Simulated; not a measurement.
## Worked sum: formation energy of LaN (zinc blende, F-43m) from the elements

This concerns the formation energy of LaN (zinc blende, F-43m) from the elements. Reaction: La (P6₃/mmc) + 1/2 N2 (gas) → LaN (zinc blende). A negative value means that the right-hand side lies lower. The value is per atom of the solid.

LaN (zinc blende, F-43m), 2 atoms in the cell; this is a structure built by hand that this text hasn't matched to a measured one. Conventional cell: a = b = c = 5.613 Å, α = β = γ = 90.00°.

Method: PAW, neutral cells at 0 K with nuclei at rest, on structures from PBE. The program runs with its default PAW set. Other levels take these structures. The lattices are those relaxed with PBE, so at other levels the solids can be strained, which adds to the spread. A dispersion term (D3(BJ), or D4 for r2SCAN) was computed beside these levels and is taken off wherever the name lacks it. The runs are scalar-relativistic, without spin-orbit coupling.

Total energies of the cells in eV, at zero smearing width. They compare only within one column; the weights balance every element.

```
cell               atoms  weight        r2SCAN    PBE+D3(BJ)
-----------------  -----  ------  ------------  ------------
LaN (zinc blende)      2      +4   -6652.36502   -6637.11286
La (P6₃/mmc)           4      −1  -25058.70874  -25002.01520
N2 (gas)               2      −2    -769.61785    -768.03814
```

r2SCAN: 4 × (-6652.36502) − (-25058.70874) − 2 × (-769.61785) = -11.516 eV; dividing by 8 atoms gives -1.44 eV/atom.

PBE+D3(BJ): 4 × (-6637.11286) − (-25002.01520) − 2 × (-768.03814) = -10.360 eV; dividing by 8 atoms gives -1.29 eV/atom.

What follows from the r2SCAN value: A formula unit of LaN has 2 atoms, so it forms with -1.4395 × 2 = -2.879 eV, or -277.8 kJ/mol at 96.485 kJ/mol per eV.
